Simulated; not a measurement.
# BaS: response to strain

Base system: BaS in the rock salt structure (space group Fm-3m, No. 225; a = 6.3315 Å). Axes: x, y, z lie along the cube axes.

Strains are applied to the cell and any free atomic positions relax; under biaxial strain the out-of-plane vector relaxes too.

Calculations: PBEsol (PAW; 420 eV plane waves; without spin-orbit coupling).

```csv
"biaxial strain, plane normal [001], relaxed out of plane (%)",out-of-plane strain (%)
0,0.00
0.5,-0.16
1,-0.32
1.5,-0.48
2,-0.65
2.5,?
3,-0.97
```

Fit ε⊥ = −νε + γε² (strains in %) to the rows shown and predict the withheld row.

Least squares on the printed values gives ν = 0.32 (the biaxial Poisson response) and γ = -0.001 (largest residual 0.00 %); this predicts -0.81 %, and the run gives -0.81 %, in agreement.

Whether these cells are dynamically stable was not tested.
